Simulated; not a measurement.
Thermal properties of TiAl (P4/mmm, relaxed from the CuAu type) at 300 K from quasi-harmonic approximation (plane waves, PAW), for several functionals and conditions. The first row is the reference, at zero pressure.

| run | q mesh / k mesh | V (Å³/atom) | α_a (10⁻⁶/K) | α_c (10⁻⁶/K) | bulk modulus B_T (GPa) | γ | C_P (J/mol/K) |
|---|---|---|---|---|---|---|---|
| PBEsol | 3×3×3 / 12×12×9 | 15.94 | 12.6 | 3.8 | 116 | 1.41 | 46.4 |
| r2SCAN | 3×3×3 / 12×12×9 | 16.22 | ___ | 4.8 | ___ | 1.37 | 45.9 |
| PBEsol, pressure 5 GPa | 4×4×3 / 12×12×9 | 15.32 | 12.1 | 0.0 | 134 | 1.33 | 45.6 |

Some entries are withheld; supply them.


- r2SCAN, α_a (10⁻⁶/K): 11.3
- r2SCAN, bulk modulus B_T (GPa): 117

No phase change or melting is allowed for: the numbers belong to this structure as given.

The PAW data sets were generated under PBE and serve the other functionals too.

The program is a code for electronic structure.
